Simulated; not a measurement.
Take HgSe in the zinc blende structure (space group F-43m, No. 216; a = 6.2600 Å) as the base. Axes: x, y, z lie along the cube axes.

(Cell as relaxed with PBE.)

Levels (PAW): PBE (420 eV, scalar-relativistic without spin-orbit coupling); r2SCAN (500 eV, spin-orbit coupling left out).

Each level relaxes its own structure.

```
base                      PBE    r2SCAN
-------------------  --------  --------
volume per atom      30.66 Å³  29.55 Å³
lattice parameter a   6.260 Å   6.183 Å
band gap                 zero      zero
```

It is then changed as follows: the cell is compressed by 0.91 % along y with no lateral relaxation; the atoms relax in the strained cell.

```csv
quantity,PBE,r2SCAN
"valley order (the lowest conduction-band minima on the path, energy above the VBM, named in the base's zone)",Γ 0.03 eV; L along [1-11] 1.12 eV,Γ 0.03 eV; L along [1-11] 1.42 eV
"pressure (mean of the normal stresses, compression positive)",0.4 GPa,0.5 GPa
energy relative to the base (free energy F),+0.4 meV/atom,+0.5 meV/atom
shortest interatomic distance,2.702 Å,2.669 Å
```

Both order the valleys alike; PBE's shortest interatomic distance lies 0.033 Å above r2SCAN's (1.2 %). Neither level is exact; r2SCAN is the comparison here, not a measurement.

Spin-orbit coupling, missing from the scalar runs, can matter with Hg. No phonon test of stability was made. The final runs are not spin-polarised. Gaps under 0.05 eV, about the width of the smearing, are given as zero. The zero or small gap of HgSe can change with the level of theory.
